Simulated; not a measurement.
Input and output of a relaxation of cell and atoms for Ni (Fm-3m, 1 atom in the cell).

Method of the run: PBE (plane waves, PAW).

The change in words: atoms on their sites; basis.ecutwfc: 30.9 Ry → 26.1 Ry; relax: default → cell and atoms. Reference geometry:
```
Ni
1.0
    0.00000     1.75472     1.75472
    1.75472     0.00000     1.75472
    1.75472     1.75472     0.00000
Ni
1
Direct
  0.00000   0.00000   0.00000
```
Moments meant for the start (each program seeds them in its own way; μB, in the order of the atoms Ni): 1.0.

Reference input (self-consistent single point, DFT, PBE, plane waves, default PAW files): basis.ecutwfc = 30.9 Ry; kpoints.mp_grid.grid = 16 16 16; hamiltonian.xc = pbe; hamiltonian.pseudopotentials = {kind: paw} (the program's default PAW files); magnetization.spin_polarized = true; scf.occupations.method = gaussian; scf.occupations.width = 0.0073 Ry. This run's input differs from it in these lines:

Input:
```diff
@@ -9,3 +9,3 @@
 basis:
-  ecutwfc: 30.9 Ry
+  ecutwfc: 26.1 Ry
 kpoints:
@@ -19,2 +19,4 @@
   occupations: { method: gaussian, width: 0.0073 Ry }
+relax:
+  cell: {}
 output:
```

Output, abridged:

```
   [... SCF lines of the steps left out ...]
relax step   1: F+E_penalty+E_count = -5839.71368712 eV  Δ(F+E_penalty+E_count) = +0.000e0 eV  max|allowed force component| = 0.000e0 eV/Å  Δτ_max = 0.0000 Å  P = +1.433 GPa  Ω = 10.806 Å³  (13 SCF iters, dr2 threshold 1.00e-7 eV, accepted)
relax step   2: F+E_penalty+E_count = -5839.71327482 eV  Δ(F+E_penalty+E_count) = +4.123e-4 eV  max|allowed force component| = 0.000e0 eV/Å  Δτ_max = 0.0000 Å  P = +0.594 GPa  Ω = 10.843 Å³  energy of the carried Pulay correction = -6.487e-4 eV  (7 [...]
   [... lines left out ...]
relax step   5: F+E_penalty+E_count = -5839.71380797 eV  Δ(F+E_penalty+E_count) = +1.660e-4 eV  max|allowed force component| = 0.000e0 eV/Å  Δτ_max = 0.0000 Å  P = +0.021 GPa  Ω = 10.880 Å³  energy of the carried Pulay correction = -1.736e-4 eV  (7 [...]
relax step   6: F+E_penalty+E_count = -5839.71419131 eV  Δ(F+E_penalty+E_count) = -3.833e-4 eV  max|allowed force component| = 0.000e0 eV/Å  Δτ_max = 0.0000 Å  P = +0.030 GPa  Ω = 10.880 Å³  stress off target by 2.97e-2 GPa  SCF on the basis [...]
basis re-selected at this cell: Δ(F+E_penalty+E_count) = -3.833e-4 eV, ΔP = +0.009 GPa vs the last step
the relaxation's final electronic state is not compared with the one that a single-point calculation of its input finds at the relaxed geometry …
Magnetization: 0.6018 μB (9.3009 up, 8.6991 down)
Absolute magnetization: 0.6937 μB (∫|ρ↑−ρ↓|, with the PAW one-centre terms)
Spin contamination: 0.0066 ħ² per cell (⟨S²⟩ above its minimum at these occupations)
Per-site moments (μB) at R_I (Å): [(0.6403990188279275, 1.0259716842012625)]
Free energy (F): -5839.714191 eV
   [... lines left out ...]
Fermi energy:    18.185532 eV
   [... lines left out ...]
to start a new deck from the relaxed geometry:
  cell:  # Å, volume = 10.8798 Å³
    - [-1.7515341363078591e-34, 1.7587188732220504, 1.7587188732220504]
    - [1.7587188732220504, 9.872283313735207e-35, 1.7587188732220504]
    - [1.7587188732220504, 1.7587188732220504, 2.61137816685899e-34]
  atoms:
    - { symbol: Ni, position: [0.0, 0.0, 0.0] }
```

The run converged. 

Summary of the result:
Free energy E − TS (on the zero of these files): -5839.7142 eV
Fermi level (on the code's own zero): 18.19 eV
Pressure: 0.03 GPa
Size of the cell's spin moment: 0.60 μB
Final cell: a = 2.487 Å, b = 2.487 Å, c = 2.487 Å, α = 60.00°, β = 60.00°, γ = 60.00°
Final volume per atom: 10.88 Å³
Relaxation steps: 6

The starting cell has typed, rounded lattice constants, without a prior relaxation at this level. Its lattice was rescaled by up to half a per cent. With one magnetic atom in the cell only a parallel order is possible. The relaxation keeps the symmetry of its start, so its end need not be a minimum. The program's pressure includes its estimate of the finite-basis (Pulay) stress. Without the estimate this run gives -2.67 GPa. The cutoff lies below the one recommended for these files.
